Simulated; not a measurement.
Defect migration in K2GeF6 (P-3m1): interstitial H, charge state +1. Calculation: PBE, PAW (plane waves to 420 eV).

Cell of 72 host sites held at the relaxed PBE lattice; the Γ point alone; Fermi-Dirac width 0.01 eV, spin-restricted; finite-size errors left in. No zero-point or tunnelling terms. The charge state is imposed; whether it is stable for some Fermi level was not computed. Sites that were not tried may lie lower.

The step: a concerted move, in which H travels most; the atom moves 1.05 Å along (0.18, 0.00, 0.00) of the unit cell; the moving atom starts with neighbours 2 F at 1.15 Å and ends with 2 F at 1.15 Å. On the band's own sampling the forward barrier is 0.23 eV. Harmonic modes of the moving H atom alone, all others held, come from finite differences of 0.015 Å. The saddle point's order was not checked, and it lies on a symmetry element of the cell, where a band can be held.

Problem. Give the atom's modes at both geometries.

Solution. start 35.5, 36.0, 44.5 THz; saddle point 10.8i, 28.6 and 91.5 THz.

Problem. What attempt frequency and zero-point change of the barrier follow from these modes alone, and what classical rate at 700 K?

Solution. ν = (35.5 × 36.0 × 44.5) / (28.6 × 91.5) ≈ 22 THz. The zero-point energy changes the barrier by h/2 × (120.1 − 116.0) THz = 0.009 eV. The classical rate is ν exp(−0.23/0.0603) ≈ 5e11 s⁻¹. One atom's modes give a rough prefactor, not that of the whole cell.
